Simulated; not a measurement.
A working input for Ce2Cu5Ni5 (Pmmm, 12 atoms in the cell) (DFT, PBEsol, plane waves, default PAW files made with PBE):

Input:
```yaml
# Ce2(CuNi)5
crystal:
  lattice:
    - [3.97774700, 0.00000000, 0.00000000]
    - [0.00000000, 5.06974800, 0.00000000]
    - [0.00000000, 0.00000000, 8.72777900]
  atoms:
    - { symbol: Ce, position: [0.00000000, 0.50000000, 0.00000000], spin: 1.0 }
    - { symbol: Ce, position: [0.00000000, 0.00000000, 0.50000000] }
    - { symbol: Cu, position: [0.00000000, 0.50000000, 0.33300000] }
    - { symbol: Cu, position: [0.00000000, 0.50000000, 0.66700000] }
    - { symbol: Cu, position: [0.00000000, 0.00000000, 0.83220000] }
    - { symbol: Cu, position: [0.00000000, 0.00000000, 0.16780000] }
    - { symbol: Cu, position: [0.50000000, 0.00000000, 0.00000000] }
    - { symbol: Ni, position: [0.50000000, 0.50000000, 0.50000000] }
    - { symbol: Ni, position: [0.50000000, 0.74872000, 0.25057000] }
    - { symbol: Ni, position: [0.50000000, 0.25128000, 0.74943000] }
    - { symbol: Ni, position: [0.50000000, 0.25128000, 0.25057000] }
    - { symbol: Ni, position: [0.50000000, 0.74872000, 0.74943000] }
basis:
  ecutwfc: 30.9 Ry
kpoints:
  mp_grid: { grid: [6, 5, 3] }
hamiltonian:
  xc: pbesol
  pseudopotentials: { kind: paw }
magnetization:
  spin_polarized: true
scf:
  occupations: { method: cold, width: 0.0073 Ry }
output:
  forces: true
  eigenvalues: true
  stress: true
```

The run converged, with 62 iterations in all over 2 SCF loops: free energy E − TS (on the zero of these files) -74940.6615 eV; Fermi level (on the code's own zero) 15.84 eV; pressure -8.10 GPa; largest force (vector length) 0.066 eV/Å; size of the cell's spin moment 0.39 μB. Each of these slips is then made, one at a time:

(1)
```diff
-    - { symbol: Ce, position: [0.00000000, 0.50000000, 0.00000000], spin: 1.0 }
+    - { symbol: Ce, position: [0.00000000, 0.50000000, 0.00000000] }
-magnetization:
-  spin_polarized: true
```

(2)
```diff
-    - [3.97774700, 0.00000000, 0.00000000]
-    - [0.00000000, 5.06974800, 0.00000000]
-    - [0.00000000, 0.00000000, 8.72777900]
+    - [2.10493300, 0.00000000, 0.00000000]
+    - [0.00000000, 2.68279500, 0.00000000]
+    - [0.00000000, 0.00000000, 4.61854200]
```

Q: What happens in each case?

A: 
(1) No spin polarisation for a cell with magnetic atoms. The run converged in 16 iterations without an error; against the sound input the free energy hardly moves (within 1 meV/atom), the pressure moves little (-8.10 to -8.15 GPa), the largest force hardly changes (0.066 to 0.064 eV/Å) and the net moment of 0.03 μB/atom is absent without spin.

(2) Cell lengths in the wrong unit (bohr against Å). The run ended without a result after 35 iterations.
```
refused after 35 iterations: one_centre_occupation = 2.13e0 (threshold 2.00e0); read on the Cu atom at site 5 (counted from 0), in its partial waves of l = 1. The loop had accepted its state. The figure is how many electrons the atom's PAW partial-wave expansion lays in one spin orbital inside its sphere. Of a state that the partial waves describe, [...]
```

The starting cell comes from a database of computed structures (which also holds hypothetical and non-ambient phases and stackings), without a prior relaxation at this level. Its lattice was rescaled by a random factor within 2.5 % of one. The magnetic order is the one reached from the typed start; others were not searched systematically. With U or open f shells several self-consistent states can exist. The f electrons are in the valence without U or exact exchange, which can misplace them near the Fermi level. Spin-orbit terms, which matter for f shells, are left out. In the base run, with a pressure of about -8 GPa the cell is away from its equilibrium volume at this level. The program's pressure includes its estimate of the finite-basis (Pulay) stress.

Left out of this page: 4 runs of the series with a known weakness of the program; 1 run of the series stopped by limits of time or memory.
